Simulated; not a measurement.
Subject: the energy of one form of MoSi2 over another. The value is E(A) − E(B), in meV per atom.

A: MoSi2 (P6₂22), 9 atoms in the cell; this is a cell from a database of computed structures that this text hasn't matched to a measured one; spin state with PBE: run without spin, k-point mesh 12×12×6 on the run's own vectors.
```xyz
9
Lattice="4.6133 0.0000 0.0000 -2.3067 3.9952 0.0000 0.0000 0.0000 6.6094" Properties=species:S:1:pos:R:3 pbc="T T T"
Si    -1.1719     3.3401     5.5078
Si     1.1347     0.6551     1.1016
Si     0.0000     1.3103     3.3047
Si     3.4786     0.6551     5.5078
Si     1.1719     3.3401     1.1016
Si     2.3067     2.6850     3.3047
Mo     2.3067     0.0000     3.3047
Mo     1.1533     1.9976     5.5078
Mo     3.4600     1.9976     1.1016
```

B: MoSi2 (I4/mmm), 3 atoms in the cell; spin state with PBE: run without spin, k-point mesh 12×12×12 on the run's own vectors.
```yaml
crystal:
  lattice:
    - [3.21692, 0.00000, 0.00000]
    - [0.00000, 3.21692, 0.00000]
    - [-1.60846, -1.60846, 3.93680]
  atoms:
    - { symbol: Si, position: [0.33508, 0.33508, 0.67016] }
    - { symbol: Si, position: [0.66492, 0.66492, 0.32984] }
    - { symbol: Mo, position: [0.00000, 0.00000, 0.00000] }
```

Plane-wave PAW calculations with the program, its PAW set soft_1, cutoff 420 eV. The structures are at rest with PBE. Neutral cells; Fermi-Dirac smearing of at most 0.05 eV in the solids, energies taken to zero width. A dispersion term (D3(BJ), or D4 for r2SCAN) was computed beside these levels and is taken off wherever the name lacks it. Nuclei at rest; no vibrational terms. No structure search was made; lower ones may exist.

Problem. Estimate the value that PBE returns for this input.

Solution. 27 meV/atom for A less B, so MoSi2 (I4/mmm) (B) lies lower.
